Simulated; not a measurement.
## H2O on monolayer 1H MoS2, one in a 3x3 cell, started at the site 'over Mo at depth 1.6 Å'

Method: PBE with D3(BJ) dispersion (plane waves to 420 eV, PAW).

Slab: 30 atoms; k 2x2x1, smearing 0.01 eV, dipole-corrected; 1 atoms held, the rest relaxed; no symmetry held; no spin, no spin-orbit, no U. At the end no host atom lies within bonding distance. In D3-corrected PBE it is, or lies within 0.03 eV of, the lowest of the starts that converged.

- adsorption energy against H2O(g) = -16 kJ/mol
- change of the step from the bottom to the top vacuum level, against the clean slab = 0.57 eV
- height of the binding atom over the mean of the host atoms within 0.3 Å of the top one = 2.95 Å
- nearest host atoms of the binding atom = S at 3.47 Å, S at 3.48 Å, S at 3.49 Å
- largest move of a host atom = 0.01 Å

A negative adsorption energy means that the adsorbate is more stable on the surface than in its reference.
